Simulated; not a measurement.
**PBE against r2SCAN: TiC, pressure −1 GPa**

The reference is TiC in the rock salt structure (space group Fm-3m, No. 225; a = 4.333 Å).

(Cell as relaxed with PBE.)

Levels (PAW, earlier PAW set): PBE (420 eV, without spin-orbit coupling); r2SCAN (500 eV, scalar-relativistic without spin-orbit coupling).

Each level relaxes its own structure.

| base | PBE | r2SCAN |
|---|---|---|
| volume per atom | 10.17 Å³ | 10.14 Å³ |
| lattice parameter a | 4.333 Å | 4.329 Å |
| band gap | zero | zero |

One thing is altered: hydrostatic tension (pressure −1 GPa).

```tsv
quantity	PBE	r2SCAN
shortest interatomic distance	2.169 Å	[?]
band gap	zero	[?]
```

### Question
What does r2SCAN give?

### Answer

- shortest interatomic distance, r2SCAN: 2.167 Å
- band gap, r2SCAN: zero

PBE's shortest interatomic distance lies 0.002 Å above r2SCAN's (0.1 %); the two agree on the band gap. Neither level is exact; r2SCAN is the comparison here, not a measurement.

Load acts through the strain it causes; cell and atoms are relaxed under it. Stability against distortions was not tested. All final runs are without spin polarisation.
